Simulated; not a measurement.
Consider CdS in the zinc blende structure (space group F-43m, No. 216; a = 5.8248 Å). Axes: x, y, z lie along the cube axes.

Computed with PBEsol (PAW; 420 eV plane waves; spin-orbit coupling left out), earlier PAW set.

A first run, uniaxial strain ε_zz = −1.83 %, gives secant values C11 ≈ 76 GPa and C12 ≈ 58 GPa from its stress. A second run applies isotropic strain +0.87 %.

Task: What does linear elasticity predict for the bulk modulus −ΔP/(ΔV/V₀) in the second run, and what does the run give?

Result: Linear elasticity: (C11 + 2 C12)/3 = 64 GPa. The run gives 57 GPa; any difference comes from nonlinear terms at these strains and numerical noise.

No phonon test of stability was made.
